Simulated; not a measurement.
The parent structure is Au in the fcc (Cu type) structure (space group Fm-3m, No. 225; a = 4.0477 Å; relaxed with 0.1 eV smearing). Axes: x, y, z lie along the cube axes.

The values are results of LDA (PAW, scalar-relativistic without spin-orbit coupling), not measurements.

Strains are applied to the cell and any free atomic positions relax.

One change was made to it. Results:

```tsv
quantity	base	after
shortest interatomic distance	2.862 Å	2.821 Å
energy relative to the base (free energy F)	0 meV/atom	+1.6 meV/atom
pressure (mean of the normal stresses, compression positive)	0.0 GPa	0.2 GPa
```

### Question
Which change produced these results?
A) tensor shear ε_xy = +1.43 %
B) tensor shear ε_xy = +0.57 %
C) tensor shear ε_xy = +1.71 %
D) tensor shear ε_xy = +0.29 %

### Answer
A, tensor shear ε_xy = +1.43 %. For comparison, the shortest interatomic distance in the other runs: tensor shear ε_xy = +0.57 % gives 2.846 Å; tensor shear ε_xy = +0.29 % gives 2.854 Å; tensor shear ε_xy = +1.71 % gives 2.813 Å.

Whether these cells are dynamically stable was not tested.
